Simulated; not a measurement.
Some atoms of an NVE trajectory of MoTe2 (2H layers), cell Te48Mo24, begun in the crystal structure [in the run: it stayed crystalline; mean temperature 783 K (target 820 K); density 7.77 g/cm³]; time step 3.0 fs, velocity Verlet. Level of theory: PBE + D3(BJ), large-core Te (plane waves, PAW). On the run's last frame a denser k-mesh moved the forces by 0.078 eV/Å rms, the static pressure by -0.31 GPa and the free energy by -16 meV/atom, which is about how far such values are converged.

```tsv
atom	mass (u)	x y z (Å)	v (Å/fs)	F (eV/Å)
Te6	127.600	-0.19427 1.91640 12.44253	-0.002281 0.000218 -0.001701	0.7871 0.5443 -0.4994
Te11	127.600	1.64772 4.76348 8.92281	-0.001207 0.000452 0.001356	1.3073 1.6798 -1.3504
Mo13	95.950	1.72035 7.05879 10.50752	-0.003246 0.002012 -0.000151	-0.8348 0.4459 -1.0911
Mo26	95.950	3.44604 2.01485 3.47039	-0.002138 -0.002826 0.000503	-0.1885 -1.7081 1.3107
Mo27	95.950	7.03117 4.01655 10.67953	0.000633 0.000458 -0.002178	-1.0525 0.0572 -0.6542
Te48	127.600	3.59017 10.03567 1.62220	-0.000669 -0.001989 -0.002646	-0.0487 0.1022 1.0020
Te56	127.600	8.78988 1.02074 1.78327	-0.002163 -0.000206 0.001228	-0.6650 -0.4442 -0.2115
Mo62	95.950	7.14719 7.99815 3.54773	0.001178 -0.003163 -0.000247	-1.7305 -0.1452 0.0314
```

### Question
Give their positions one step later.

### Answer
x' = x + vΔt + FΔt²/(2m), with 1 eV/(Å·u) = 0.0096485 Å/fs².
| atom | x' y' z' (Å) |
|---|---|
| Te6 | -0.20084 1.91724 12.43726 |
| Te11 | 1.64454 4.76541 8.92642 |
| Mo13 | 1.71024 7.06503 10.50658 |
| Mo26 | 3.43954 2.00560 3.47249 |
| Mo27 | 7.03259 4.01795 10.67270 |
| Te48 | 3.58814 10.02974 1.61460 |
| Te56 | 8.78316 1.01997 1.78688 |
| Mo62 | 7.14994 7.98859 3.54700 |
